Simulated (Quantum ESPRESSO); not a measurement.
Output of a Quantum ESPRESSO run (abridged):

```
     G-vector sticks info
     --------------------
     sticks:   dense  smooth     PW     G-vecs:    dense   smooth      PW
     Sum         889     721    211                17477    12507    2109

     bravais-lattice index     =            2
     lattice parameter (alat)  =      10.1674  a.u.
     unit-cell volume          =     262.7678 (a.u.)^3
     number of atoms/cell      =            2
     number of atomic types    =            2
     number of electrons       =        26.00
     number of Kohn-Sham states=           17
     kinetic-energy cutoff     =      50.0000  Ry
     charge density cutoff     =     250.0000  Ry
     scf convergence threshold =      1.0E-10
     mixing beta               =       0.3000
     number of iterations used =            8  plain     mixing
     Exchange-correlation=  SLA  PW   PBX  PBC
                           (   1   4   3   4   0   0   0)

     crystal axes: (cart. coord. in units of alat)
               a(1) = (  -0.500000   0.000000   0.500000 )
               a(2) = (   0.000000   0.500000   0.500000 )
               a(3) = (  -0.500000   0.500000   0.000000 )

     reciprocal axes: (cart. coord. in units 2 pi/alat)
               b(1) = ( -1.000000 -1.000000  1.000000 )
               b(2) = (  1.000000  1.000000  1.000000 )
               b(3) = ( -1.000000  1.000000 -1.000000 )

     ./zn_pbe_v1.uspp.F.UPF
     Pseudo is Ultrasoft, Zval = 20.0
     Using radial grid of  943 points,  6 beta functions with:
     Q(r) pseudized with  8 coefficients,  rinner =    1.100   1.100   1.100
                                                       1.100   1.100

     ./s_pbe_v1.4.uspp.F.UPF
     Pseudo is Ultrasoft + core correction, Zval =  6.0
     Using radial grid of  907 points,  6 beta functions with:
     Q(r) pseudized with  8 coefficients,  rinner =    1.300   1.300   1.300
                                                       1.300   1.300

     atomic species   valence    mass     pseudopotential
     Zn               20.00    65.38000     Zn( 1.00)
     S                 6.00    32.06000     S ( 1.00)

     24 Sym. Ops. (no inversion) found

   Cartesian axes

     site n.     atom                  positions (alat units)
         1        Zn     tau(   1) = (   0.0000000   0.0000000   0.0000000  )
         2        S      tau(   2) = (  -0.2500000   0.2500000   0.2500000  )

     number of k points=    56  Fermi-Dirac smearing, width (Ry)=  0.0007
                       cart. coord. in units 2pi/alat
        k(    1) = (   0.0000000   0.0000000   0.0000000), wk =   0.0015026
        k(    2) = (  -0.0909091   0.0909091  -0.0909091), wk =   0.0120210
        k(    3) = (  -0.1818182   0.1818182  -0.1818182), wk =   0.0120210
   [... 53 lines left out ...]

     Dense  grid:    17477 G-vectors     FFT dimensions: (  40,  40,  40)

     Smooth grid:    12507 G-vectors     FFT dimensions: (  36,  36,  36)

     Initial potential from superposition of free atoms

     starting charge      25.9998, renormalised to      26.0000

     Self-consistent Calculation

     iteration #  1     ecut=    50.00 Ry     beta= 0.30
     Davidson diagonalization with overlap
     ethr =  1.00E-02,  avg # of iterations =  4.5

     Threshold (ethr) on eigenvalues was too large:
     Diagonalizing with lowered threshold

     Davidson diagonalization with overlap
     ethr =  4.01E-04,  avg # of iterations =  1.8

     total energy              =    -485.76112726 Ry
     estimated scf accuracy    <       0.10314342 Ry

     iteration #  2     ecut=    50.00 Ry     beta= 0.30
     Davidson diagonalization with overlap
     ethr =  3.97E-04,  avg # of iterations =  2.1

     total energy              =    -485.77014129 Ry
     estimated scf accuracy    <       0.01482742 Ry

     iteration #  3     ecut=    50.00 Ry     beta= 0.30
     Davidson diagonalization with overlap
     ethr =  5.70E-05,  avg # of iterations =  2.3

     total energy              =    -485.77102582 Ry
     estimated scf accuracy    <       0.00308418 Ry

   [... 6 blocks of this kind left out ...]

     iteration # 10     ecut=    50.00 Ry     beta= 0.30
     Davidson diagonalization with overlap
     ethr =  3.53E-11,  avg # of iterations =  2.7

     total energy              =    -485.77123040 Ry
     estimated scf accuracy    <          1.6E-10 Ry

     iteration # 11     ecut=    50.00 Ry     beta= 0.30
     Davidson diagonalization with overlap
     ethr =  6.30E-13,  avg # of iterations =  3.6

     End of self-consistent calculation

          k = 0.0000 0.0000 0.0000 (  1471 PWs)   bands (ev):

  -117.9801 -72.1487 -72.1487 -72.1487  -6.3054   0.5478   0.5478   0.5478
     1.0642   1.0642   6.9337   6.9337   6.9337   9.0957  13.2931  13.2931
    13.2931

          k =-0.0909 0.0909-0.0909 (  1543 PWs)   bands (ev):

  -117.9802 -72.1491 -72.1490 -72.1490  -6.2411   0.5466   0.5595   0.5595
     1.0629   1.0629   6.2517   6.8504   6.8504   9.6266  13.2176  13.4381
    13.4381

   [... 54 blocks of this kind left out ...]

     the Fermi energy is     8.0501 ev

!    total energy              =    -485.77123040 Ry
     estimated scf accuracy    <          3.4E-11 Ry
     smearing contrib. (-TS)   =       0.00000000 Ry
     internal energy E=F+TS    =    -485.77123040 Ry

     The total energy is F=E-TS. E is the sum of the following terms:
     one-electron contribution =    -453.12524230 Ry
     hartree contribution      =     233.60455894 Ry
     xc contribution           =     -50.71259470 Ry
     ewald contribution        =    -215.53795234 Ry

     convergence has been achieved in  11 iterations

     Forces acting on atoms (cartesian axes, Ry/au):

     atom    1 type  1   force =    -0.00000000    0.00000000    0.00000000
     atom    2 type  2   force =     0.00000000    0.00000000   -0.00000000

     Total force =     0.000000     Total SCF correction =     0.000000

          total   stress  (Ry/bohr**3)                   (kbar)     P=       24.19
   0.00016441   0.00000000  -0.00000000           24.19        0.00       -0.00
   0.00000000   0.00016441  -0.00000000            0.00       24.19       -0.00
  -0.00000000  -0.00000000   0.00016441           -0.00       -0.00       24.19

   JOB DONE.
```

**Question.** Reconstruct the input of this run.

**Answer.** Other spellings and defaults could give the same log, and not every line can be read from it. The input that was run (DFT, PBE, plane waves, GBRV 1.5 ultrasoft (PBE) pseudopotentials):

```fortran
&CONTROL
  calculation = 'scf'
  prefix = 'scf'
  outdir = './work'
  pseudo_dir = './'
  tprnfor = .true.
  tstress = .true.
/
&SYSTEM
  ibrav = 2
  celldm(1) = 10.1674181902
  nat = 2
  ntyp = 2
  ecutwfc = 50
  ecutrho = 250
  occupations = 'smearing'
  smearing = 'fermi-dirac'
  degauss = 0.000734986
/
&ELECTRONS
  conv_thr = 1e-10
  mixing_beta = 0.3
/
ATOMIC_SPECIES
Zn    65.3800  zn_pbe_v1.uspp.F.UPF
S     32.0600  s_pbe_v1.4.uspp.F.UPF
ATOMIC_POSITIONS {crystal}
Zn    0.0000000000    0.0000000000    0.0000000000
S     0.2500000000    0.2500000000    0.2500000000
K_POINTS {automatic}
11 11 11  0 0 0
```

The starting cell comes from a database of computed structures (which also holds hypothetical and non-ambient phases and stackings), without a prior relaxation at this level. Its lattice was rescaled by a random factor within 2.5 % of one.
